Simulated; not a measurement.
A 32-atom cell of Os on the Cu site in fcc Cu, charge 0, off equilibrium (a step of a relaxation). Method: PBE, PAW (plane waves to 420 eV). 6×6×6 shifted k-points, no spin polarisation. The relaxation began from host sites. No random moves were made, so the site's symmetry is held.

```
32
Lattice="7.260 0.000 0.000 0.000 7.260 0.000 0.000 0.000 7.260" Properties=species:S:1:pos:R:3 pbc="T T T"
Os     0.000     0.000     0.000
Cu     0.000     1.815     1.815
Cu     1.815     0.000     1.815
Cu     1.815     1.815     0.000
Cu     0.000     0.000     3.630
Cu     0.000     1.815     5.445
Cu     1.815     0.000     5.445
Cu     1.815     1.815     3.630
Cu     0.000     3.630     0.000
Cu     0.000     5.445     1.815
Cu     1.815     3.630     1.815
Cu     1.815     5.445     0.000
Cu     0.000     3.630     3.630
Cu     0.000     5.445     5.445
Cu     1.815     3.630     5.445
Cu     1.815     5.445     3.630
Cu     3.630     0.000     0.000
Cu     3.630     1.815     1.815
Cu     5.445     0.000     1.815
Cu     5.445     1.815     0.000
Cu     3.630     0.000     3.630
Cu     3.630     1.815     5.445
Cu     5.445     0.000     5.445
Cu     5.445     1.815     3.630
Cu     3.630     3.630     0.000
Cu     3.630     5.445     1.815
Cu     5.445     3.630     1.815
Cu     5.445     5.445     0.000
Cu     3.630     3.630     3.630
Cu     3.630     5.445     5.445
Cu     5.445     3.630     5.445
Cu     5.445     5.445     3.630
```

Question: Which atoms (counted from 1) feel the largest forces, and how much energy is released by the end of this relaxation?

Answer: 
```tsv
atom	Fx	Fy	Fz	size (eV/Å)
Cu2	0.00	0.15	0.15	0.21
Cu3	0.15	0.00	0.15	0.21
Cu4	0.15	0.15	0.00	0.21
Cu6	0.00	0.15	-0.15	0.21
Cu7	0.15	0.00	-0.15	0.21
Cu14	0.00	-0.15	-0.15	0.21
Cu12	0.15	-0.15	0.00	0.21
Cu10	0.00	-0.15	0.15	0.21
Cu28	-0.15	-0.15	0.00	0.21
Cu23	-0.15	0.00	-0.15	0.21
Cu19	-0.15	0.00	0.15	0.21
Cu20	-0.15	0.15	0.00	0.21
```
Relaxation lowers the energy by 0.024 eV.
